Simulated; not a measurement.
zinc blende HgS, (001) cell, strained to CdSe (HgS held in this type, which need not be the stable form; held in plane at the lattice of CdSe): strain +3.42 and +3.42 % in plane, -5.16 % along the normal after relaxing.

```
CELL_PARAMETERS angstrom
      4.38166     0.00000     0.00000
      0.00000     4.38166     0.00000
      0.00000     0.00000     5.68264
ATOMIC_POSITIONS crystal
  Hg 0.00000 0.00000 0.00000
  S  0.50000 0.00000 0.25000
  Hg 0.50000 0.50000 0.50000
  S  0.00000 0.50000 0.75000
```

Values marked by level come from PBE (plane waves to 420 eV, PAW); PBE with spin-orbit coupling (plane waves to 420 eV, PAW); HSE06 (plane waves to 420 eV, PAW). Geometries and values that name no level are of the first. Values not marked SOC have no spin–orbit coupling. Its k-point mesh 7×7×5, Fermi–Dirac width 0.01 eV. HSE06 ran on meshes of its own (5×5×4); its edges and gaps are taken over the mesh and over extra points off it, mostly where PBE has its edges.

All levels ran on one geometry.

| level | mesh | gap (eV) | valence edge over the mean potential (eV) | conduction edge (eV) |
|---|---|---|---|---|
| PBE | 7×7×5 | under 0.05 | – | – |
| HSE06 | 5×5×4 | ? | ? | ? |
| PBE+SOC | 7×7×5 | under 0.05 | – | – |

**Question.** Complete the blanks.

**Answer.** 
- HSE06, gap (eV): 0.13
- HSE06, valence edge over the mean potential (eV): 1.40
- HSE06, conduction edge (eV): 1.54
